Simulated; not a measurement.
Start of a relaxation of an armchair WSe2 nanoribbon, N = 7, bare edges:

```yaml
crystal:
  lattice:
    - [21.00000, 0.00000, 0.00000]
    - [0.00000, 14.50000, 0.00000]
    - [0.00000, 0.00000, 5.75041]
  atoms:
    - { symbol: Se, position: [0.26286, 0.38690, 0.66667] }
    - { symbol: W, position: [0.26286, 0.50000, 0.33333] }
    - { symbol: Se, position: [0.26286, 0.61310, 0.66667] }
    - { symbol: Se, position: [0.34190, 0.38690, 0.16667] }
    - { symbol: W, position: [0.34190, 0.50000, 0.83333] }
    - { symbol: Se, position: [0.34190, 0.61310, 0.16667] }
    - { symbol: Se, position: [0.42095, 0.38690, 0.66667] }
    - { symbol: W, position: [0.42095, 0.50000, 0.33333] }
    - { symbol: Se, position: [0.42095, 0.61310, 0.66667] }
    - { symbol: Se, position: [0.50000, 0.38690, 0.16667] }
    - { symbol: W, position: [0.50000, 0.50000, 0.83333] }
    - { symbol: Se, position: [0.50000, 0.61310, 0.16667] }
    - { symbol: Se, position: [0.57905, 0.38690, 0.66667] }
    - { symbol: W, position: [0.57905, 0.50000, 0.33333] }
    - { symbol: Se, position: [0.57905, 0.61310, 0.66667] }
    - { symbol: Se, position: [0.65810, 0.38690, 0.16667] }
    - { symbol: W, position: [0.65810, 0.50000, 0.83333] }
    - { symbol: Se, position: [0.65810, 0.61310, 0.16667] }
    - { symbol: Se, position: [0.73714, 0.38690, 0.66667] }
    - { symbol: W, position: [0.73714, 0.50000, 0.33333] }
    - { symbol: Se, position: [0.73714, 0.61310, 0.66667] }
```

Calculation: PBE (plane waves to 420 eV, PAW). Mesh 1×1×6. No spin polarisation, so a magnetic state wasn't tested. Isolated but for its images some 11 Å away. A hypothetical model, cut from the flat sheet. Values not marked SOC lack spin–orbit coupling. Fermi–Dirac width 0.02 eV. Atoms and the period are free.

What does it relax into, and how much energy is released?

The free energy falls by 1.762 eV a period.

```yaml
crystal:
  lattice:
    - [21.00000, 0.00000, 0.00000]
    - [0.00000, 14.50000, 0.00000]
    - [0.00000, 0.00000, 5.70927]
  atoms:
    - { symbol: Se, position: [0.25852, 0.38533, 0.66010] }
    - { symbol: W, position: [0.28745, 0.50000, 0.36281] }
    - { symbol: Se, position: [0.25852, 0.61467, 0.66010] }
    - { symbol: Se, position: [0.34203, 0.37153, 0.15101] }
    - { symbol: W, position: [0.33704, 0.50000, 0.85486] }
    - { symbol: Se, position: [0.34203, 0.62847, 0.15101] }
    - { symbol: Se, position: [0.41936, 0.38868, 0.66661] }
    - { symbol: W, position: [0.41883, 0.50000, 0.31947] }
    - { symbol: Se, position: [0.41936, 0.61132, 0.66661] }
    - { symbol: Se, position: [0.50000, 0.38222, 0.16946] }
    - { symbol: W, position: [0.50000, 0.50000, 0.84262] }
    - { symbol: Se, position: [0.50000, 0.61778, 0.16946] }
    - { symbol: Se, position: [0.58064, 0.38868, 0.66661] }
    - { symbol: W, position: [0.58117, 0.50000, 0.31947] }
    - { symbol: Se, position: [0.58064, 0.61132, 0.66661] }
    - { symbol: Se, position: [0.65797, 0.37153, 0.15101] }
    - { symbol: W, position: [0.66296, 0.50000, 0.85486] }
    - { symbol: Se, position: [0.65797, 0.62847, 0.15101] }
    - { symbol: Se, position: [0.74148, 0.38533, 0.66010] }
    - { symbol: W, position: [0.71255, 0.50000, 0.36281] }
    - { symbol: Se, position: [0.74148, 0.61467, 0.66010] }
```
